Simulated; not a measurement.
A computed series for HfC: response to strain

The reference is HfC in the rock salt structure (space group Fm-3m, No. 225; a = 4.607 Å; relaxed with 0.1 eV smearing). Axes: x, y, z lie along the cube axes.

Strains are applied to the cell and any free atomic positions relax.

Calculations: PBEsol, no SOC.

Candidates:
(a) tensor shear ε_xy = +0.29 %
(b) tensor shear ε_xy = +2.00 %
(c) tensor shear ε_xy = +1.71 %
(d) tensor shear ε_xy = +0.86 %
(e) tensor shear ε_xy = +0.57 %

Notes on the quantities. energy relative to the base: free energy F.

Q: Order them by energy relative to the base, lowest first.

A: (a) tensor shear ε_xy = +0.29 % (+0.2 meV/atom), (e) tensor shear ε_xy = +0.57 % (+0.9 meV/atom), (d) tensor shear ε_xy = +0.86 % (+2.0 meV/atom), (c) tensor shear ε_xy = +1.71 % (+7.8 meV/atom), (b) tensor shear ε_xy = +2.00 % (+11 meV/atom)

Stability against distortions was not tested. All final runs are without spin polarisation.
